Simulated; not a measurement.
**V_W (the NiAs-type model of WN (P6_3/mmc) host)**

These are PBE, PAW (plane waves to 420 eV) values and carry that method's errors. Set-up: 96-site cell; 4×4×3 shifted k-points; start: the W site; no spin–orbit coupling; energies good to tenths of an eV; the relaxation kept the symmetry of the starting site; flagged in the runs: a host that isn't quite at rest in this cell.

Neighbours after relaxation, in Å: of the emptied site: N 2.17, N 2.17, N 2.17, N 2.17, N 2.17, N 2.17.

Formation energies E_f are those of the neutral cell. Chemical conditions: N-rich (Δμ(W) = -0.34 eV; only phases computed here count, gases as isolated molecules at 0 K); W-rich (Δμ(W) = 0.00 eV; only phases computed here count, gases as isolated molecules at 0 K). Reference phases: W: bcc W.

```tsv
charge	moment (μB)	largest move off a lattice site (Å)	E_f, N-rich (eV)	E_f, W-rich (eV)
0	not spin-polarised	0.17	-1.19	-0.84
```

E_f is negative at both limits: at this level the model crystal lowers its energy by giving up W, so it isn't stable against tungsten vacancies, and these values don't give an equilibrium vacancy concentration. Part of the gain may come from the host itself, which isn't quite at rest in this cell and can relax further once the vacancy lowers the symmetry.

All states together cost about 50 core-minutes (a rough figure).
